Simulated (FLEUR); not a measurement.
A self-consistent single point of Sb₂Te₃ (R-3m, 5 atoms in the cell) with FLEUR.

Computed with PBEsol, all-electron FLAPW (FLEUR), scalar-relativistic valence.

```
Sb2Te3
1.0
    2.11516     1.22119    10.41134
   -2.11516     1.22119    10.41134
    0.00000    -2.44238    10.41134
Sb Te
2 3
Direct
  0.60420   0.60420   0.60420
  0.39580   0.39580   0.39580
  0.78254   0.78254   0.78254
  0.21746   0.21746   0.21746
  0.00000   0.00000   0.00000
```

Reference input (self-consistent single point, DFT, PBE, all-electron FLAPW (FLEUR), scalar-relativistic valence): Kmax = 3.9 1/bohr; GmaxXC = 13.7 1/bohr; xcFunctional = pbe; jspins = 1; l_soc = F; mode = gauss; fermiSmearingEnergy = 0.00183747 Htr; mesh (inpgen div1-3) = 4 4 4; inpgen gamma flag = true; Gmax = 13.7 1/bohr; numbands = 0; maxIterBroyd = 25. This run's input differs from it in these lines:

```diff
@@ -17,2 +17,3 @@
 &comp jspins=1 /
+&exco xctyp='PBEs' /
 &kpt div1=4 div2=4 div3=4 gamma=t /
@@ -29,3 +30,3 @@
       <coreElectrons ctail="T" frcor="F" kcrel="0" coretail_lmax="0"/>
-      <xcFunctional name="pbe" relativisticCorrections="F"/>
+      <xcFunctional name="PBEs" relativisticCorrections="F"/>
       <magnetism jspins="1"/>
```

The program printed (abridged):

```
 Iteration:     1   Distance:       3.72853169 me/bohr^3
 Iteration:     2   Distance:       3.48165111 me/bohr^3
 Iteration:     3   Distance:       1.47438321 me/bohr^3
 Iteration:     4   Distance:       1.10981976 me/bohr^3
 Iteration:     5   Distance:       0.55796865 me/bohr^3
   [... 8 lines left out ...]
 Iteration:    14   Distance:       0.00011369 me/bohr^3
 Iteration:    15   Distance:       0.00002272 me/bohr^3
 Iteration:    16   Distance:       0.00001714 me/bohr^3
 Iteration:    17   Distance:       0.00000580 me/bohr^3
 Reset of history
 Run finished successfully
 Stop message:
   Structural relaxation: new displacements generated

[file out, last iteration]
             iter=     18
[...]
          total density-effective poten   -5.5453376364E+04
          total charge density-energy d   -8.5556716816E+02
 Updated energy parameters for spin:           1
[...]
 fermi energy and band-weighting factors:
   [... 5 lines left out ...]

[...]
FERMIE:
          first approx. to ef    (T=0)  :   0.248466 htr   (energy of the highest occ. eigenvalue)
          number of occ. states  (T=0)  :        507
          first approx. to seigv (T=0)  : -48.527976 htr
          sum of weights of occ. states :  39.000000
          sum of semicore charge        :   0.000000 e
          fermi energy=   0.25276 har   work function=  -6.87796 ev
   [... lines left out ...]
          total moment                 =     0.00000
 Direct bandgap for spin            1 :    8.9142354143229297E-003  Htr
 ---->    free energy=                    -33343.7646174853 htr
   [... lines left out ...]
 TOTAL FORCE FOR ATOM TYPE=  1  X=  0.000   Y=  0.000   Z=-23.362
                       FX_TOT= 0.000000 FY_TOT= 0.000000 FZ_TOT= 0.002225
 TOTAL FORCE FOR ATOM TYPE=  2  X=  0.000   Y=  0.000   Z=-12.835
                       FX_TOT= 0.000000 FY_TOT= 0.000000 FZ_TOT= 0.005369
 TOTAL FORCE FOR ATOM TYPE=  3  X=  0.000   Y=  0.000   Z=  0.000
                       FX_TOT= 0.000000 FY_TOT= 0.000000 FZ_TOT= 0.000000
```

The run converged in 17 iterations. FLEUR gives forces in its relaxation mode, with a further iteration, so its stop message speaks of a relaxation. Against the reference run the largest force goes from 0.423 to 0.276 eV/Å and the gap on the mesh goes from 0.285 to 0.243 eV.

The starting cell comes from a database of computed structures (which also holds hypothetical and non-ambient phases and stackings), without a prior relaxation at this level. Its lattice was rescaled by a random factor within 2.5 % of one. Spin-orbit coupling is off. Values depend on the basis (sphere radii, cutoffs, local orbitals), which need not be converged.

Cost on one core of a shared machine: roughly 3 min.
